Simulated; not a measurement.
Take HfS₂ in the CdI2 type structure (space group P-3m1, No. 164; a = 3.547 Å, c = 5.577 Å; layered, stacked along the Cartesian z axis) as the base. Axes: x lies along a and z along c of the hexagonal cell.

Structures relaxed with PBEsol-D3(BJ) (PAW, no SOC).

Base:

Simulated powder pattern, Cu Kα, λ = 1.54184 Å (kinematic, ideal powder, no thermal factors, no anomalous dispersion; the 10 strongest lines at most, above 2 %, up to 2θ = 90°):

| 2θ (°) | I/Imax (%) | hkl |
|---|---|---|
| 15.89 | 80 | (001) |
| 29.07 | 41 | (100) |
| 33.30 | 100 | (101) |
| 43.85 | 58 | (012) |
| 51.52 | 24 | (110) |
| 54.27 | 22 | (111) |
| 57.99 | 19 | (013) |
| 62.74 | 17 | (021) |
| 69.92 | 15 | (202) |
| 85.40 | 15 | (211) |

After one change:

Simulated powder pattern, Cu Kα, λ = 1.54184 Å (kinematic, ideal powder, no thermal factors, no anomalous dispersion; the 10 strongest lines at most, above 2 %, up to 2θ = 90°):

```json
[
 {"2θ (°)": "15.81", "I/Imax (%)": "81"},
 {"2θ (°)": "29.07", "I/Imax (%)": "41"},
 {"2θ (°)": "33.26", "I/Imax (%)": "100"},
 {"2θ (°)": "43.72", "I/Imax (%)": "59"},
 {"2θ (°)": "51.52", "I/Imax (%)": "24"},
 {"2θ (°)": "54.24", "I/Imax (%)": "22"},
 {"2θ (°)": "57.76", "I/Imax (%)": "19"},
 {"2θ (°)": "62.72", "I/Imax (%)": "16"},
 {"2θ (°)": "69.82", "I/Imax (%)": "15"},
 {"2θ (°)": "85.38", "I/Imax (%)": "15"}
]
```

### Question
Which of these changes matches the shifts?
A. uniaxial strain ε_zz = −3.00 %
B. uniaxial strain ε_zz = −2.50 %
C. uniaxial strain ε_zz = +0.50 %
D. uniaxial strain ε_zz = −1.00 %

### Answer
C, uniaxial strain ε_zz = +0.50 %. Its volume per atom is 20.36 Å³ against 20.26 Å³, and its space group is P-3m1 (No. 164).

Whether these cells are dynamically stable was not tested.
